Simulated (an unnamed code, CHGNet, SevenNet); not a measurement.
# KNbO₃ (model structure, started from the tetragonal perovskite type, P4mm, No. 99, 5 atoms in the cell; like a known high-temperature phase): properties by level of theory

```tsv
level (code)	lattice parameter a (Å)	lattice parameter c (Å)
CHGNet 0.3.0	4.021	4.230
SevenNet-0	4.026	4.225
LDA (unnamed code)	[?]	[?]
PBE (unnamed code)	[?]	4.229
r²SCAN+rVV10 (unnamed code)	3.970	[?]
```

Task: Some entries are withheld; supply them.

Result: 
- LDA (unnamed code), lattice parameter a (Å): 3.943
- LDA (unnamed code), lattice parameter c (Å): 3.995
- PBE (unnamed code), lattice parameter a (Å): 3.992
- r²SCAN+rVV10 (unnamed code), lattice parameter c (Å): 4.073

The unnamed code's density-functional and Hartree–Fock values are scalar-relativistic unless marked +SOC, with PAW data made under PBE.

The computed numbers hold no vibrational or temperature effects.

A model structure was made by putting elements into a prototype or built by hand; here it ended with the formula and space group of a phase in our tables.
